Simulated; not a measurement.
Consider F vacancy in RbAlF4 (P4/mmm), charge state +1. The step: one F atom jumps into the vacancy from a nearby F site (strongly reconstructed ends); the atom moves 2.74 Å along (0.52, -0.52, 0.04) of the unit cell; at the start one F stands and one F stands off the lattice site; at the end one F stands and one F stands off the lattice site; the moving atom starts with neighbours Al at 1.83, Al at 1.89 Å and ends with Al at 1.83, Al at 1.89 Å. DFT values are from the program (plane-wave PAW, 420 eV unless said) in a cell of 108 host sites, spin-restricted, static, with no finite-size correction. P4/mmm is the high-temperature phase of RbAlF4: on cooling its AlF6 octahedra rotate, and the 3×3×2 cell used here does not fit the alternating pattern of these rotations, so the barriers are not those of the low-temperature phases. The charge state is imposed; whether it is stable for some Fermi level was not computed. Forms of the defect that were not tried may lie lower. For the PBE band: the saddle point's order was not checked, and it lies on a symmetry element of the cell, where a band can be held.

```csv
Level,Forward barrier (eV),Cost of the band or of the saddle's single point
"PBE, the Γ point alone, band relaxed",0.53,roughly 80 core-minutes
"PBE, a 2×2×2 k-point mesh shifted by half a step, same geometries",0.53,around 7 core-minutes (rough)
"r2SCAN at 500 eV, the Γ point alone, same geometries",___,about 2.2 core-minutes (a rough figure)
```

**Question.** What belongs in the gaps?

**Answer.** 
- r2SCAN at 500 eV, the Γ point alone, same geometries, Forward barrier (eV): 0.57

The program is a code for electronic structure.
